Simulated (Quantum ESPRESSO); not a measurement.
# A short convergence ladder for HgF (I4/mmm, 4 atoms in the cell)

```xyz
4
Lattice="-1.8350 1.8350 5.5393 1.8350 -1.8350 5.5393 1.8350 1.8350 -5.5393" Properties=species:S:1:pos:R:3 pbc="T T T"
Hg     0.0000     0.0000     9.7993
Hg     0.0000     0.0000     1.2794
F      0.0000     0.0000     7.6238
F      0.0000     0.0000     3.4549
```

Base method: LDA (PZ), GBRV 1.5 ultrasoft (LDA) pseudopotentials (plane waves; Quantum ESPRESSO).

Base settings: ecutwfc = 40 Ry; ecutrho = 200 Ry; occupations = fixed; potentials = {Hg: hg_lda_v1.uspp.F.UPF, F: f_lda_v1.4.uspp.F.UPF}; K_POINTS = automatic 4 4 4 0 0 0; nbnd = 23; conv_thr = 1e-10 Ry; mixing_beta = 0.3.

**The force threshold of a relaxation**

On HgF (I4mm, 4 atoms in the cell): one atom moved by 0.15 angstrom.

In this ladder: calculation = relax; tprnfor = default; tstress = default.

The mesh stays at the base's, so the ladder's end is converged at best in this setting alone.

Only quantities that move along the ladder and can be compared are tabulated.

```tsv
forc_conv_thr	free energy less the last step's (meV/atom)	largest force left (eV/Å)	relaxation steps
0.0078 Ry/bohr	0.38	0.1310	6
0.0019 Ry/bohr	0.00	0.0147	9
0.00078 Ry/bohr	0.00	0.0146	9
3.9e-05 Ry/bohr	0.00	0.0000	11
```

Coarsest forc_conv_thr that holds the largest force left within 0.02 eV/Å: 0.0019 Ry/bohr, which leaves 0.0147 eV/Å; the step before leaves 0.1310 eV/Å.

Coarsest forc_conv_thr that holds the free energy within 0.1 meV/atom of the last step, with all finer ones: 0.0019 Ry/bohr; the step before is off by 0.38 meV/atom.

On the base run: the starting cell comes from a database of computed structures (which also holds hypothetical and non-ambient phases and stackings), without a prior relaxation at this level. Its lattice was rescaled by up to half a per cent. In the base run, with a pressure of about -6 GPa the cell is away from its equilibrium volume at this level.
